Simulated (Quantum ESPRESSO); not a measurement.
## A self-consistent single point of Ta₂SiNi₃ (P6_3/mmc, 12 atoms in the cell) with Quantum ESPRESSO

Method: LDA (PZ), PSlibrary PAW (LDA) pseudopotentials (plane waves; Quantum ESPRESSO).

The input file:

```fortran
&control
    calculation = 'scf'
    prefix = 'ta2sini3'
    outdir = './work'
    pseudo_dir = './'
    tprnfor = .true.
    tstress = .true.
/
&system
    ibrav = 4
    celldm(1) = 9.1707656827
    celldm(3) = 1.580344712252
    nat = 12
    ntyp = 3
    ecutwfc = 50
    ecutrho = 300
    occupations = 'smearing'
    smearing = 'methfessel-paxton'
    degauss = 0.0073499
/
&electrons
    conv_thr = 1e-10
    mixing_beta = 0.4
/
ATOMIC_SPECIES
Ta   180.9479  Ta.pz-spn-kjpaw_psl.1.0.0.UPF
Si    28.0850  Si.pz-n-kjpaw_psl.1.0.0.UPF
Ni    58.6934  Ni.pz-n-kjpaw_psl.1.0.0.UPF
ATOMIC_POSITIONS bohr
Ta    4.5853828413    2.6473720178    6.4114005348
Ta    0.0000000000    5.2947440356    8.0815705191
Ta    0.0000000000    5.2947440356   13.6578860618
Ta    4.5853828413    2.6473720178    0.8350849921
Si    0.0000000000    0.0000000000    7.2464855269
Si    0.0000000000    0.0000000000    0.0000000000
Ni    0.0000000000    2.6760960042    3.6232427635
Ni    4.5853828413    5.2660200492   10.8697282904
Ni    6.8531985601    1.3380480021   10.8697282904
Ni   -2.2678157188    6.6040680512    3.6232427635
Ni    2.2678157188    6.6040680512    3.6232427635
Ni    2.3175671226    1.3380480021   10.8697282904
K_POINTS automatic
4 4 3  0 0 0
```

The program printed (abridged):

```
     file Ta.pz-spn-kjpaw_psl.1.0.0.UPF: wavefunction(s)  5P 5D renormalized
     file Si.pz-n-kjpaw_psl.1.0.0.UPF: wavefunction(s)  3S 3P renormalized
     file Ni.pz-n-kjpaw_psl.1.0.0.UPF: wavefunction(s)  4S 3D renormalized
     G-vector sticks info
     --------------------
     sticks:   dense  smooth     PW     G-vecs:    dense   smooth      PW
     Sum        1735    1159    313                92569    50459    7415

     bravais-lattice index     =            4
     lattice parameter (alat)  =       9.1708  a.u.
     unit-cell volume          =    1055.5997 (a.u.)^3
     number of atoms/cell      =           12
     number of atomic types    =            3
     number of electrons       =       120.00
     number of Kohn-Sham states=           72
     kinetic-energy cutoff     =      50.0000  Ry
     charge density cutoff     =     300.0000  Ry
     scf convergence threshold =      1.0E-10
     mixing beta               =       0.4000
     number of iterations used =            8  plain     mixing
     Exchange-correlation= SLA  PZ   NOGX NOGC
                           (   1   1   0   0   0   0   0)

     crystal axes: (cart. coord. in units of alat)
               a(1) = (   1.000000   0.000000   0.000000 )
               a(2) = (  -0.500000   0.866025   0.000000 )
               a(3) = (   0.000000   0.000000   1.580345 )

     reciprocal axes: (cart. coord. in units 2 pi/alat)
               b(1) = (  1.000000  0.577350 -0.000000 )
               b(2) = (  0.000000  1.154701  0.000000 )
               b(3) = (  0.000000 -0.000000  0.632773 )

     ./Ta.pz-spn-kjpaw_psl.1.0.0.UPF
     Pseudo is Projector augmented-wave + core cor, Zval = 13.0
     Shape of augmentation charge: PSQ
     Using radial grid of 1273 points,  6 beta functions with:
     Q(r) pseudized with 0 coefficients

     ./Si.pz-n-kjpaw_psl.1.0.0.UPF
     Pseudo is Projector augmented-wave + core cor, Zval =  4.0
   [... lines left out ...]
        10        Ni     tau(  10) = (  -0.2472875   0.7201218   0.3950862  )
        11        Ni     tau(  11) = (   0.2472875   0.7201218   0.3950862  )
        12        Ni     tau(  12) = (   0.2527125   0.1459036   1.1852585  )

     number of k points=     8  Methfessel-Paxton smearing, width (Ry)=  0.0073
                       cart. coord. in units 2pi/alat
        k(    1) = (   0.0000000   0.0000000   0.0000000), wk =   0.0416667
        k(    2) = (   0.0000000   0.0000000   0.2109244), wk =   0.0833333
        k(    3) = (   0.0000000   0.2886751   0.0000000), wk =   0.2500000
        k(    4) = (   0.0000000   0.2886751   0.2109244), wk =   0.5000000
        k(    5) = (   0.0000000  -0.5773503   0.0000000), wk =   0.1250000
        k(    6) = (   0.0000000  -0.5773503   0.2109244), wk =   0.2500000
        k(    7) = (   0.2500000   0.4330127   0.0000000), wk =   0.2500000
        k(    8) = (   0.2500000   0.4330127   0.2109244), wk =   0.5000000

     Dense  grid:    92569 G-vectors     FFT dimensions: (  54,  54,  80)

     Smooth grid:    50459 G-vectors     FFT dimensions: (  45,  45,  72)

     Initial potential from superposition of free atoms

     starting charge     119.9951, renormalised to     120.0000
     Self-consistent Calculation

     iteration #  1     ecut=    50.00 Ry     beta= 0.40
     Davidson diagonalization with overlap
     ethr =  1.00E-02,  avg # of iterations =  2.1

     total energy              =   -4007.77569726 Ry
     estimated scf accuracy    <       3.75687492 Ry

     iteration #  2     ecut=    50.00 Ry     beta= 0.40
     Davidson diagonalization with overlap
     ethr =  3.13E-03,  avg # of iterations =  5.1

     total energy              =   -4005.67527113 Ry
     estimated scf accuracy    <      55.99065738 Ry

     iteration #  3     ecut=    50.00 Ry     beta= 0.40
     Davidson diagonalization with overlap
     ethr =  3.13E-03,  avg # of iterations =  4.1

     total energy              =   -4009.63006985 Ry
     estimated scf accuracy    <       0.06784990 Ry

   [... 10 blocks of this kind left out ...]

     iteration # 14     ecut=    50.00 Ry     beta= 0.40
     Davidson diagonalization with overlap
     ethr =  6.99E-12,  avg # of iterations =  2.0

     total energy              =   -4009.71171992 Ry
     estimated scf accuracy    <          1.2E-09 Ry

     iteration # 15     ecut=    50.00 Ry     beta= 0.40
     Davidson diagonalization with overlap
     ethr =  9.89E-13,  avg # of iterations =  3.6
     End of self-consistent calculation

          k = 0.0000 0.0000 0.0000 (  6327 PWs)   bands (ev):

   -51.5982 -51.5815 -51.5443 -51.5277 -18.2552 -18.2552 -18.2236 -18.2236
   -18.1423 -18.1267 -17.8875 -17.8875 -17.8549 -17.8549 -17.8406 -17.8335
     5.1995   6.7817   8.8978  10.7682  10.7682  11.2740  11.7191  11.7451
    11.8208  11.9950  12.1156  12.1156  12.1731  12.1731  13.0437  13.0761
    13.0761  13.2152  13.2152  13.3094  13.3094  13.5666  13.5666  14.2005
    14.2005  14.2057  14.3017  14.6758  14.6921  14.6926  14.6926  14.7501
    14.7501  14.7588  14.7742  14.7742  14.8377  14.8377  15.3889  15.3889
    15.8770  15.8774  15.8979  15.8979  16.3022  16.3022  16.5157  16.5157
    16.6702  17.9202  18.4862  19.4319  19.4319  19.5154  19.5154  19.8351

          k = 0.0000 0.0000 0.2109 (  6314 PWs)   bands (ev):

   -51.5949 -51.5868 -51.5390 -51.5310 -18.2478 -18.2478 -18.2320 -18.2320
   -18.1370 -18.1291 -17.8789 -17.8789 -17.8626 -17.8626 -17.8403 -17.8367
     5.4794   6.2064   9.6136  10.6052  10.9613  10.9613  11.4755  11.4755
    11.4862  11.6026  12.3812  12.5518  12.6940  12.6940  12.9831  12.9831
    13.1184  13.1184  13.1613  13.1613  13.1742  13.7472  14.0034  14.0034
    14.3159  14.5432  14.5561  14.5561  14.6898  14.6898  14.7086  14.7419
    14.7584  14.7584  14.8007  14.8007  14.8064  14.8064  14.9240  14.9240
    15.5212  15.5212  15.8769  15.8772  16.4475  16.4475  16.4811  16.4992
    16.4992  16.8181  18.8428  19.4712  19.4712  19.5209  19.5209  19.8300

   [... 6 blocks of this kind left out ...]

     the Fermi energy is    16.2788 ev

!    total energy              =   -4009.71171992 Ry
     estimated scf accuracy    <          1.8E-11 Ry
     smearing contrib. (-TS)   =      -0.00013220 Ry
     internal energy E=F+TS    =   -4009.71158772 Ry

     The total energy is F=E-TS. E is the sum of the following terms:
     one-electron contribution =    -129.95314065 Ry
     hartree contribution      =     195.63637891 Ry
     xc contribution           =    -420.47594217 Ry
     ewald contribution        =    -816.11858371 Ry
     one-center paw contrib.   =   -2838.80030010 Ry

     convergence has been achieved in  15 iterations

     Forces acting on atoms (cartesian axes, Ry/au):

     atom    1 type  1   force =     0.00000000    0.00000000    0.00577824
     atom    2 type  1   force =    -0.00000000   -0.00000000   -0.00577824
     atom    3 type  1   force =    -0.00000000    0.00000000    0.00577824
     atom    4 type  1   force =     0.00000000    0.00000000   -0.00577824
     atom    5 type  2   force =    -0.00000000    0.00000000   -0.00000000
     atom    6 type  2   force =     0.00000000   -0.00000000    0.00000000
     atom    7 type  3   force =     0.00000000    0.00815052    0.00000000
     atom    8 type  3   force =     0.00000000   -0.00815052    0.00000000
     atom    9 type  3   force =    -0.00705856    0.00407526   -0.00000000
     atom   10 type  3   force =     0.00705856   -0.00407526    0.00000000
     atom   11 type  3   force =    -0.00705856   -0.00407526   -0.00000000
     atom   12 type  3   force =     0.00705856    0.00407526    0.00000000

     Total force =     0.023068     Total SCF correction =     0.000008

          total   stress  (Ry/bohr**3)                   (kbar)     P=     -142.66
  -0.00094918   0.00000000   0.00000000         -139.63        0.00        0.00
   0.00000000  -0.00094918   0.00000000            0.00     -139.63        0.00
   0.00000000   0.00000000  -0.00101105            0.00        0.00     -148.73

   JOB DONE.
```

The run converged in 15 iterations.

The starting cell comes from a database of computed structures (which also holds hypothetical and non-ambient phases and stackings), without a prior relaxation at this level. Spin polarisation is off. With a pressure of about -14 GPa the cell is away from its equilibrium volume at this level.

Cost on one core of a shared machine: roughly 3 min.
